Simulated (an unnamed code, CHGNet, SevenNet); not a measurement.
SrO₂ (I4/mmm, No. 139; the known tetragonal phase, relaxed from a computed cell): properties by level of theory

```tsv
level (code)	lattice parameter a (Å)	c axis length (Å)
CHGNet 0.3.0	3.576	6.670
SevenNet-l3i5	3.579	6.754
LDA (unnamed code)	3.475	6.461
PBE-D3(BJ) (unnamed code)	3.540	6.706
r²SCAN+rVV10 (unnamed code)	3.524	6.623
```

Caveats: the relaxation could not lower the start's symmetry, so the cell can be a saddle point above a distorted one. The unnamed code's density-functional and Hartree–Fock values are scalar-relativistic unless marked +SOC, with PAW data made under PBE.

The computed numbers hold no vibrational or temperature effects.

The unnamed code is a program for electronic structure.
